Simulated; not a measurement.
The reference is Al in the fcc (Cu type) structure (space group Fm-3m, No. 225; a = 4.041 Å; relaxed with 0.1 eV smearing). Axes: x, y, z lie along the cube axes.

All numbers come from PBE (plane waves to 420 eV, PAW, no SOC).

One thing is altered: compressive biaxial strain of 0.42 % in the plane normal to [111], as in epitaxy on a mismatched substrate; the out-of-plane cell vector and the atoms relax.

**Question.** Estimate the effect on the out-of-plane strain and energy relative to the base.

**Answer.** The out-of-plane strain comes out as +0.43 %; the energy stays essentially unchanged.

Whether these cells are dynamically stable was not tested.

The program is a first-principles code.
